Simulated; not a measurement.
The (110) surface of rutile TiO2 in its 1x1 cell (cut with top plane 2 O + 2 Ti, bottom plane 2 O + 2 Ti), relaxed from an ideal cut (the real face may reconstruct), outermost plane spacing 1.28 Å in the ideal cut (one of several cuts of this face), with 1 Ti a cell over the bulk's ratio, from a spin-polarised start

All values below come from PBE (plane waves to 420 eV, PAW).

Model: 28-atom slab, O18Ti10, 13.1 Å thick at the start, 9x4x1 mesh, Fermi-Dirac 0.025 eV, dipole correction, all atoms relaxed; start symmetry kept, larger cells not searched; spin-polarised from one start with parallel moments (other orders not tried), ending with about 3.7 μB a cell, a value that depends on the mesh; orders that need a larger cell were not tried, no spin-orbit, no U. The slab shows no gap over 0.04 eV on its mesh.

| Property | Value |
|---|---|
| work function of the top face | 3.21 eV |
| ionisation potential (bulk valence edge below the top vacuum level) | 5.24 eV |
| energy released by relaxation | 2.46 eV |
| cost | around 50 core-minutes (rough) |
